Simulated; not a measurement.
Start of a relaxation of Ga0.75In0.25P (zinc blende type, (001) cell of 16 atoms) strained to GaP (held in plane at the lattice of GaP; the alloy is one fixed pattern in a 16-atom cell, repeated, and so ordered):

```yaml
crystal:
  lattice:
    - [7.78778, 0.00000, 0.00000]
    - [0.00000, 7.78778, 0.00000]
    - [0.00000, 0.00000, 5.69598]
  atoms:
    - { symbol: Ga, position: [0.00000, 0.00000, 0.00000] }
    - { symbol: Ga, position: [0.00000, 0.50000, 0.00000] }
    - { symbol: In, position: [0.50000, 0.00000, 0.00000] }
    - { symbol: Ga, position: [0.50000, 0.50000, 0.00000] }
    - { symbol: P, position: [0.25000, 0.00000, 0.25000] }
    - { symbol: P, position: [0.25000, 0.50000, 0.25000] }
    - { symbol: P, position: [0.75000, 0.00000, 0.25000] }
    - { symbol: P, position: [0.75000, 0.50000, 0.25000] }
    - { symbol: Ga, position: [0.25000, 0.25000, 0.50000] }
    - { symbol: In, position: [0.25000, 0.75000, 0.50000] }
    - { symbol: Ga, position: [0.75000, 0.25000, 0.50000] }
    - { symbol: Ga, position: [0.75000, 0.75000, 0.50000] }
    - { symbol: P, position: [0.00000, 0.25000, 0.75000] }
    - { symbol: P, position: [0.00000, 0.75000, 0.75000] }
    - { symbol: P, position: [0.50000, 0.25000, 0.75000] }
    - { symbol: P, position: [0.50000, 0.75000, 0.75000] }
```

The numbers are results of PBE (plane waves to 420 eV, PAW), not measurements. Scalar-relativistic, without spin–orbit coupling. Its k-point mesh 4×4×6, Fermi–Dirac width 0.01 eV.

Held fixed: cell quantities a, b, angles; free forces relaxed under 0.015 eV/Å.

### Question
What does it relax into, and how much energy is released?

### Answer
The energy falls by 0.685 eV, and the end has space group C222_1, which the start had and the run cannot lower.

```yaml
crystal:
  lattice:
    - [7.78778, 0.00000, 0.00000]
    - [0.00000, 7.78778, 0.00000]
    - [0.00000, 0.00000, 5.71522]
  atoms:
    - { symbol: Ga, position: [0.99500, 0.00481, 0.00193] }
    - { symbol: Ga, position: [0.99627, 0.49627, 0.00000] }
    - { symbol: In, position: [0.50406, 0.00406, 0.00000] }
    - { symbol: Ga, position: [0.50481, 0.49500, 0.99807] }
    - { symbol: P, position: [0.23767, 0.01233, 0.25000] }
    - { symbol: P, position: [0.24932, 0.48865, 0.23049] }
    - { symbol: P, position: [0.76135, 0.00068, 0.26951] }
    - { symbol: P, position: [0.75213, 0.49787, 0.25000] }
    - { symbol: Ga, position: [0.24519, 0.25500, 0.49807] }
    - { symbol: In, position: [0.24594, 0.74594, 0.50000] }
    - { symbol: Ga, position: [0.75373, 0.25373, 0.50000] }
    - { symbol: Ga, position: [0.75500, 0.74519, 0.50193] }
    - { symbol: P, position: [0.99787, 0.25213, 0.75000] }
    - { symbol: P, position: [0.98865, 0.74932, 0.76951] }
    - { symbol: P, position: [0.50068, 0.26135, 0.73049] }
    - { symbol: P, position: [0.51233, 0.73767, 0.75000] }
```
